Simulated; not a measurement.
A structure of fluorite-type CoSi2 (0 0 1) on tetragonal HfO2 (0 0 1) (film strained to the substrate, started from cuts of the bulks and a machine-learned relaxation; slabs Hf6O10 and Co4Si8, which can lie off the formulas) off equilibrium:

```
CELL_PARAMETERS angstrom
      3.60437     0.00000    -0.04686
      0.00000     3.60437     0.02313
     -0.96949    -0.42098    27.00644
ATOMIC_POSITIONS crystal
  Hf 0.27301 0.51683 0.03772
  Hf 0.95366 0.02232 0.13577
  O  0.84912 0.51974 0.09843
  O  0.31293 0.01839 0.07309
  Hf 0.48702 0.53114 0.23242
  Hf 0.01466 0.03321 0.32968
  O  0.97770 0.52544 0.19489
  O  0.05410 0.53649 0.29211
  O  0.46066 0.02336 0.17289
  O  0.54610 0.03305 0.26911
  Hf 0.55169 0.50867 0.42745
  Hf 0.05802 0.01920 0.51842
  O  0.03402 0.58416 0.38820
  O  0.04033 0.51659 0.48173
  O  0.53121 0.08378 0.36614
  O  0.53506 0.01852 0.46560
  Co 0.61577 0.48387 0.75814
  Co 0.08994 0.98351 0.65116
  Co 0.73893 0.49209 0.97149
  Co 0.18380 0.99126 0.86460
  Si 0.09403 0.48426 0.70526
  Si 0.60755 0.98114 0.70678
  Si 0.54957 0.95999 0.59537
  Si 0.01896 0.47307 0.60018
  Si 0.21483 0.49532 0.91974
  Si 0.70856 0.99038 0.92261
  Si 0.65959 0.98747 0.81173
  Si 0.13988 0.48745 0.81355
```

Computed with PBE (plane waves to 420 eV, PAW). Scalar-relativistic, without spin–orbit coupling; the runs are not spin-polarised. Its k-point mesh 9×9×1, Fermi–Dirac width 0.05 eV.

What forces act on the atoms (eV/Å, in the order given), and what is the pressure?


```csv
atom,Fx,Fy,Fz
Hf1,0.027,-0.035,0.719
Hf2,-0.153,0.003,-0.110
O3,0.145,0.011,0.117
O4,-0.086,0.061,-0.250
Hf5,-0.006,-0.013,-0.284
Hf6,-0.030,0.037,-0.565
O7,-0.031,-0.001,-0.032
O8,-0.052,0.002,0.120
O9,-0.093,0.002,-0.065
O10,0.050,-0.026,0.264
Hf11,-0.151,0.148,-1.309
Hf12,-0.240,0.018,0.565
O13,-0.044,-0.154,0.504
O14,0.066,-0.359,-0.167
O15,0.040,0.111,0.576
O16,-0.012,0.044,0.044
Co17,0.171,0.027,-0.010
Co18,-0.517,-0.299,0.330
Co19,0.006,0.061,-0.726
Co20,-0.113,-0.035,0.884
Si21,0.452,-0.053,0.030
Si22,-0.362,0.080,-0.285
Si23,0.284,0.163,0.402
Si24,0.577,0.259,0.043
Si25,0.016,-0.083,0.088
Si26,0.013,0.017,-0.468
Si27,-0.327,0.020,0.044
Si28,0.368,-0.006,-0.461
```

Pressure: 3.96 GPa.
